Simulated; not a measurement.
```yaml
crystal:
  lattice:
    - [4.42073, 0.00000, 0.00000]
    - [0.00000, 4.42073, 0.00000]
    - [2.21036, -2.21036, 3.10498]
  atoms:
    - { symbol: Se, position: [0.00000, 0.00000, 0.00000] }
    - { symbol: Pb, position: [0.50000, 0.50000, 0.00000] }
```

No spin polarisation.

Method: PBE/PAW, spin-orbit coupling left out, earlier PAW set. Γ-centred 9×9×9 mesh, Fermi–Dirac width 0.05 eV.

Question: What band gap does the calculation give?

Answer: 0.47 eV.

Question: What mean in-plane stress (compression positive) does the calculation give?

Answer: -0.7 GPa.

With Pb present, leaving out spin-orbit coupling can change the band edges. The cells carry an imposed strain or load. Whether these cells are dynamically stable was not tested. The cell was made from PbSe in the rock salt structure (space group Fm-3m, No. 225) by this change: biaxial strain +0.55 %, plane normal [001], relaxed out of plane.
